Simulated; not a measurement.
Subject: the formation energy of LiF (distorted rock salt, I4/mmm) from the elements. Reaction: Li (bcc) + 1/2 F2 (gas) → LiF (distorted rock salt). A negative value means that the right-hand side lies lower. The value is per atom of the solid.

LiF (distorted rock salt, I4/mmm), 4 atoms in the cell, strained: lattice held at the given values, k-point mesh 11×11×7 on the run's own vectors.
```yaml
crystal:
  lattice:
    - [2.77200, 0.00000, 0.00000]
    - [0.00000, 2.77200, 0.00000]
    - [0.00000, 0.00000, 4.09856]
  atoms:
    - { symbol: Li, position: [0.00000, 0.00000, 0.00000] }
    - { symbol: F, position: [0.50000, 0.50000, 0.00000] }
    - { symbol: F, position: [0.00000, 0.00000, 0.50000] }
    - { symbol: Li, position: [0.50000, 0.50000, 0.50000] }
```

Li (bcc, Im-3m), 1 atom in the cell, k-point mesh 24×24×24 on the run's own vectors. Conventional cell: a = 3.439 Å, b = 3.439 Å, c = 3.439 Å, α = 90.00°, β = 90.00°, γ = 90.00°.

An isolated F2 molecule (singlet) in a box of 11 × 11 × 13 Å.

All numbers come from an electronic-structure code, plane waves with PAW, the program's default PAW set, cutoff 420 eV. The structures are at rest with PBE, within the held lattices; other levels are single points on them. HSE06 runs on coarser k-point meshes, mended by the PBE difference between the two meshes. Some cells are metallic or hold partly filled levels, where a hybrid on a coarse mesh is less sure. Neutral cells; Fermi-Dirac smearing of at most 0.10 eV in the solids, energies taken to zero width. The lattices are those relaxed with PBE or held as stated, so at other levels the solids can be strained, which adds to the spread. A dispersion term (D3(BJ), or D4 for r2SCAN) was computed beside these levels and is taken off wherever the name lacks it. Static lattices, no vibrational contributions.

What is the computed value (PBE)?

-2.93 eV/atom, for Li (bcc) + 1/2 F2 (gas) → LiF (distorted rock salt).

What do the other levels give, and how wide is the spread?


```
Level  value (eV/atom)  less PBE
-----  ---------------  --------
HSE06            -3.07     -0.14
```

The levels span 0.14 eV/atom, from HSE06 (-3.07) to PBE (-2.93).
